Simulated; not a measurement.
GaN (P6_3mc) under uniaxial stress zz (compression positive): band gap by PBEsol with spin-orbit coupling, rigid bands (plane waves, PAW). The unloaded cell, whose axes the loads refer to:

Space group P6₃mc (No. 186); a = b = 3.1826 Å, c = 5.1855 Å, α = β = 90.00°, γ = 120.00°

```
atom  site  symmetry       x       y       z
----  ----  --------  ------  ------  ------
Ga      2b       3m.  0.6667  0.3333  0.4992
N       2b       3m.  0.3333  0.6667  0.3758
```

```json
[
 {"uniaxial stress zz (compression positive) (GPa)": "-2", "volume per atom (Å³)": "11.41", "band gap (eV)": "1.82"},
 {"uniaxial stress zz (compression positive) (GPa)": "-1", "volume per atom (Å³)": "11.39", "band gap (eV)": "?"},
 {"uniaxial stress zz (compression positive) (GPa)": "0", "volume per atom (Å³)": "11.37", "band gap (eV)": "1.88"},
 {"uniaxial stress zz (compression positive) (GPa)": "1", "volume per atom (Å³)": "11.35", "band gap (eV)": "1.90"},
 {"uniaxial stress zz (compression positive) (GPa)": "2", "volume per atom (Å³)": "11.33", "band gap (eV)": "1.92"}
]
```

Question: Fit a straight line to band gap against the load over the rows given, and predict the row at -1 GPa.

Answer: The means are x̄ = 0.250 GPa and ȳ = 1.8800; Σ(x − x̄)(y − ȳ) = 0.2200 and Σ(x − x̄)² = 8.750, so the slope is 25.1 meV per GPa, and the rows given lie within 6.3 meV of the line. At -1 GPa the line gives 1.85 eV; the calculation gives 1.85 eV, 0.077 % from it.

 Stresses and pressures are the targets of the relaxation. Gaps are resolved to about 0.01 eV. The structure type is held at every load. Geometry: cell and atoms relaxed with PBEsol.
